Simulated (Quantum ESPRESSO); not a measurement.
Input and output of a self-consistent single point for Hf (P-1, 2 atoms in the cell) (Quantum ESPRESSO).

Method: PBE, SSSP 1.1.2 efficiency (PBE) pseudopotentials (plane waves; Quantum ESPRESSO).

The change in words: atoms moved at random. Reference geometry:
```
Hf
1.0
    3.15714     0.00000     0.00000
   -1.57857     2.73417     0.00000
    0.00000     0.00000     4.99798
Hf
2
Direct
  0.33333   0.66667   0.25000
  0.66667   0.33333   0.75000
```

Reference input (self-consistent single point, DFT, PBE, plane waves, SSSP 1.1.2 efficiency (PBE) pseudopotentials): ecutwfc = 60 Ry; occupations = smearing; smearing = gaussian; degauss = 0.0073499 Ry; potentials = {Hf: Hf-sp.oncvpsp.upf}; K_POINTS = automatic 8 8 5 0 0 0; conv_thr = 1e-11 Ry. This run's input differs from it in these lines:

```diff
@@ -9,5 +9,3 @@
 &system
- ibrav = 4
- celldm(1) = 5.96613651
- celldm(3) = 1.5830718616
+ ibrav = 0
  nat = 2
@@ -24,5 +22,9 @@
 Hf   178.4900  Hf-sp.oncvpsp.upf
+CELL_PARAMETERS angstrom
+   1.57857200    -2.73416600     0.00000000
+   1.57857200     2.73416600     0.00000000
+   0.00000000     0.00000000     4.99798500
 ATOMIC_POSITIONS alat
-Hf    0.00000000    0.57735027    0.39576796
-Hf    0.50000000    0.28867514    1.18730390
+Hf    0.50199713    0.28945857    0.39236123
+Hf    0.49800312   -0.28945857    1.19071077
 K_POINTS automatic
```

Output (repeated stretches shortened):

```
     Self-consistent Calculation

     iteration #  1     ecut=    60.00 Ry     beta= 0.70

     Threshold (ethr) on eigenvalues was too large:
     Diagonalizing with lowered threshold

     total energy              =    -225.65376647 Ry
     estimated scf accuracy    <       0.03932728 Ry

     iteration #  2     ecut=    60.00 Ry     beta= 0.70

     total energy              =    -225.65833213 Ry
     estimated scf accuracy    <       0.00191136 Ry

     iteration #  3     ecut=    60.00 Ry     beta= 0.70

     total energy              =    -225.65841177 Ry
     estimated scf accuracy    <       0.00206192 Ry

   [... 5 blocks of this kind left out ...]

     iteration #  9     ecut=    60.00 Ry     beta= 0.70

     total energy              =    -225.65889948 Ry
     estimated scf accuracy    <          2.9E-11 Ry

     iteration # 10     ecut=    60.00 Ry     beta= 0.70
     End of self-consistent calculation

     Number of k-points >= 100: set verbosity='high' to print the bands.

     the Fermi energy is    15.3073 ev

!    total energy              =    -225.65889948 Ry
     estimated scf accuracy    <          1.7E-12 Ry
     smearing contrib. (-TS)   =      -0.00046929 Ry
     internal energy E=F+TS    =    -225.65843020 Ry

     convergence has been achieved in  10 iterations

     Forces acting on atoms (cartesian axes, Ry/au):

     atom    1 type  1   force =    -0.00115341   -0.00045499    0.00335414
     atom    2 type  1   force =     0.00115341    0.00045499   -0.00335414

     Total force =     0.005057     Total SCF correction =     0.000004

          total   stress  (Ry/bohr**3)                   (kbar)     P=       54.04
   0.00036890   0.00000928  -0.00000091           54.27        1.37       -0.13
   0.00000928   0.00036155  -0.00000036            1.37       53.19       -0.05
  -0.00000091  -0.00000036   0.00037158           -0.13       -0.05       54.66

   JOB DONE.
```

The run converged in 10 iterations. Against the reference run the free energy is nearly the same (within 1 meV/atom), the pressure hardly changes (5.38 to 5.40 GPa) and the largest force goes from 0.000 to 0.092 eV/Å.

The starting cell has typed, rounded lattice constants, without a prior relaxation at this level. Its lattice was rescaled by a random factor within 2.5 % of one. For this run, on top of that: atoms moved at random. With a pressure of about 5 GPa the cell is away from its equilibrium volume at this level.

Cost on one core of a shared machine: roughly 2 min.
